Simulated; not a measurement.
The parent structure is TiS2 in the CdI2 type structure (space group P-3m1, No. 164; a = 3.361 Å, c = 5.522 Å; layered, stacked along the Cartesian z axis).

(Cell as relaxed with PBE-D3(BJ).)

Levels (PAW): PBE-D3(BJ) (420 eV, no spin-orbit coupling); r2SCAN+rVV10 (500 eV, no spin-orbit coupling).

Each level relaxes its own structure.

```csv
base,PBE-D3(BJ),r2SCAN+rVV10
volume per atom,18.00 Å³,19.27 Å³
lattice parameter a,6.351 bohr,6.444 bohr
band gap,zero,0.13 eV
```

Modification: every S is replaced by Se; the structure is relaxed again.

```csv
quantity,PBE-D3(BJ),r2SCAN+rVV10
shortest interatomic distance,4.801 bohr,…
c/a ratio,1.687,…
band gap,zero,…
```

Problem. What does r2SCAN+rVV10 give?

Solution. 
- shortest interatomic distance, r2SCAN+rVV10: 4.818 bohr
- c/a ratio, r2SCAN+rVV10: 1.715
- band gap, r2SCAN+rVV10: zero

PBE-D3(BJ)'s shortest interatomic distance lies 0.017 bohr below r2SCAN+rVV10's (0.3 %); PBE-D3(BJ)'s c/a ratio lies 0.028 below r2SCAN+rVV10's; the two agree on the band gap. Neither level is exact; r2SCAN+rVV10 is the comparison here, not a measurement.

No phonon test of stability was made. All final runs are without spin polarisation. The zero or small gap of TiS2 and TiSe2 can change with the level of theory.
